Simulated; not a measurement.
**Pressure series in TiNi**

Base system: TiNi in the CsCl type structure (space group Pm-3m, No. 221; non-magnetic; a cell from a computed database, its experimental status unchecked).

```yaml
crystal:
  lattice:
    - [2.97051, 0.00000, 0.00000]
    - [0.00000, 2.97051, 0.00000]
    - [0.00000, 0.00000, 2.97051]
  atoms:
    - { symbol: Ti, position: [0.50000, 0.50000, 0.50000] }
    - { symbol: Ni, position: [0.00000, 0.00000, 0.00000] }
```

Cell and atoms are relaxed at each pressure.

Method: PBEsol (PAW, without spin-orbit coupling).

Notes on the quantities. enthalpy: H = E + PV relative to the base's energy.

```json
[
 {"change": "base", "enthalpy": "–", "lattice parameter a": "2.971 Å"},
 {"change": "pressure −2 GPa", "enthalpy": "-0.16 eV/atom", "lattice parameter a": "[?]"},
 {"change": "pressure −1 GPa", "enthalpy": "-0.08 eV/atom", "lattice parameter a": "2.976 Å"},
 {"change": "pressure 0.3 GPa", "enthalpy": "+0.02 eV/atom", "lattice parameter a": "2.969 Å"},
 {"change": "pressure 0.7 GPa", "enthalpy": "+0.06 eV/atom", "lattice parameter a": "2.967 Å"},
 {"change": "pressure 1.5 GPa", "enthalpy": "+0.12 eV/atom", "lattice parameter a": "2.962 Å"},
 {"change": "pressure 3 GPa", "enthalpy": "+0.24 eV/atom", "lattice parameter a": "2.954 Å"},
 {"change": "pressure 5 GPa", "enthalpy": "+0.40 eV/atom", "lattice parameter a": "2.944 Å"},
 {"change": "pressure 7.5 GPa", "enthalpy": "+0.60 eV/atom", "lattice parameter a": "[?]"},
 {"change": "pressure 10 GPa", "enthalpy": "+0.80 eV/atom", "lattice parameter a": "2.920 Å"}
]
```

### Question
Some entries are withheld; estimate them.

### Answer

- pressure −2 GPa, lattice parameter a: 2.982 Å
- pressure 7.5 GPa, lattice parameter a: 2.932 Å

Load acts through the strain it causes; cell and atoms are relaxed under it. Stability against distortions was not tested. No other phases were tried under pressure. Seeded moments were not kept for the base. The final runs are not spin-polarised.
